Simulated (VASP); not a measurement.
CsCl: band gap against strain

CsCl (CsCl type, Pm-3m, 33.785 Å³/atom and stress up to 0.02 GPa in the relaxed cell, cube axes along x, y and z) under an equal strain ε along x and y, with z held. PBEsol in VASP (plane waves, PAW), 480 eV, 8×8×8 Γ-centred mesh, Gaussian smearing 0.05 eV; ions are relaxed, or left where forces stay under 0.02 eV/Å, within the symmetry of each cell. Gaps are the smallest on the run's k-mesh, which can miss an edge that lies off it, without spin-orbit coupling; in all rows the valence edge lies at Γ and the conduction edge at Γ.

Here s stands for strain and Eg for gap.

| strain (%) | gap (eV) |
|---|---|
| 0.00 | 5.212 |
| 0.50 | 5.154 |
| 1.00 | 5.097 |
| 1.50 | 5.041 |
| 3.00 | ? |

Q: Fit Eg against s with a straight line, and predict the withheld value at s = 3.00.

A: Means: s 0.75000, Eg 5.1260. About the means, the sum of products is -0.14250 and the sum of squares of s is 1.2500; the slope is their ratio. Least squares gives Eg = 5.2115 - 0.11400·s. Residuals (row less fit): 0.0005, -0.0005, -0.0005, 0.0005; standard error 0.0007 (degrees of freedom: 2). Over these rows the gap moves by -11.40 ± 0.06 eV per unit strain. At the withheld row, Eg = 5.2115 - 0.11400 × 3.0 = 4.8695 eV. The calculation gives 4.876 eV, 0.0065 eV above the prediction (1.9 % of the range of Eg in the table). The row lies outside the fitted rows, so this is an extrapolation. From the scatter of the fitted rows alone, a prediction at this place has a standard error of 0.0016 eV, so the miss is 4.1 times that.

A polynomial of degree 2 through the 6 other runs of the series gives 4.876 there, so most of the miss is curvature that the fit leaves out. Rows are the converged runs of the series near zero and its far end, less any whose ions stayed unrelaxed beside relaxed ones; series whose fitted rows scatter by over a few per cent of the range, as at a crossing or softening among them, aren't shown in this form. Most that stay on the fit to the last digits aren't either.
